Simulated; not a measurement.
The parent structure is CoSi (space group P2_13, No. 198; a = 4.431 Å; non-magnetic).

Structures relaxed with PBE (PAW, scalar-relativistic without spin-orbit coupling), earlier PAW set.

Base:

Simulated powder pattern, Co Kα, λ = 1.79026 Å (kinematic, ideal powder, no thermal factors, no anomalous dispersion; the 14 strongest lines at most, above 2 %, up to 2θ = 90°):

| 2θ (°) | I/Imax (%) | hkl |
|---|---|---|
| 33.20 | 21 | (110) |
| 40.96 | 16 | (111) |
| 47.66 | 9.5 | (200) |
| 53.71 | 100 | (210) |
| 59.32 | 47 | (211) |
| 74.61 | 5.9 | (221) |
| 79.41 | 3.3 | (301) |
| 84.13 | 10 | (311) |
| 88.82 | 3.1 | (222) |

After one change:

Simulated powder pattern, Co Kα, λ = 1.79026 Å (kinematic, ideal powder, no thermal factors, no anomalous dispersion; the 14 strongest lines at most, above 2 %, up to 2θ = 90°):

```json
[
 {"2θ (°)": "33.63", "I/Imax (%)": "21"},
 {"2θ (°)": "41.50", "I/Imax (%)": "16"},
 {"2θ (°)": "48.30", "I/Imax (%)": "10"},
 {"2θ (°)": "54.44", "I/Imax (%)": "100"},
 {"2θ (°)": "60.14", "I/Imax (%)": "47"},
 {"2θ (°)": "75.71", "I/Imax (%)": "6.3"},
 {"2θ (°)": "80.61", "I/Imax (%)": "3.3"},
 {"2θ (°)": "85.44", "I/Imax (%)": "10"}
]
```

Task: Which change produced these results?
A) pressure −2 GPa
B) pressure −1 GPa
C) pressure 9 GPa
D) pressure 60 GPa

Result: C, pressure 9 GPa. Its volume per atom is 10.47 Å³ against 10.88 Å³, and its space group is P2_13 (No. 198).

Load acts through the strain it causes; cell and atoms are relaxed under it. Stability against distortions was not tested. Competing high-pressure phases were not computed. Seeded moments were not kept for the base. The final runs are not spin-polarised.
